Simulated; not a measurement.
Se under a change: Se → Pt

Base system: Se (space group P3_121, No. 152; a = 4.5066 Å, c = 4.9888 Å; made of chains).

The change: full substitution Se → Pt; the structure is relaxed again. The chains are lost and Pt ends in a simple cubic cell (Pm-3m), a hypothetical phase: real platinum is fcc, so the volume, density and distance below are not those of the metal as found.

All numbers come from plane-wave PAW DFT at the r2SCAN level (unnamed code 500 eV), scalar-relativistic without spin-orbit coupling, earlier PAW set. Settings: 18×18×18 k-points, 0.05 eV Fermi–Dirac smearing, for the changed cell.

```json
[
 {"quantity": "volume per atom", "base": "29.25 Å³", "changed": "17.65 Å³", "shift": "-11.60 Å³"},
 {"quantity": "density", "base": "4.48 g/cm³", "changed": "18.36 g/cm³", "shift": "+13.88 g/cm³"},
 {"quantity": "shortest interatomic distance", "base": "2.373 Å", "changed": "2.603 Å", "shift": "+0.230 Å"},
 {"quantity": "band gap", "base": "1.33 eV", "changed": "zero", "shift": "–"}
]
```

Final structure:

```xyz
1
Lattice="1.8406 1.0627 1.5036 -1.8406 1.0627 1.5036 0.0000 -2.1253 1.5036" Properties=species:S:1:pos:R:3 pbc="T T T"
Pt     0.0000     0.0000     2.2554
```

Whether these cells are dynamically stable was not tested. All final runs are without spin polarisation. No dispersion term is included, though the Se base is made of chains, so the spacings between them can come out too wide.
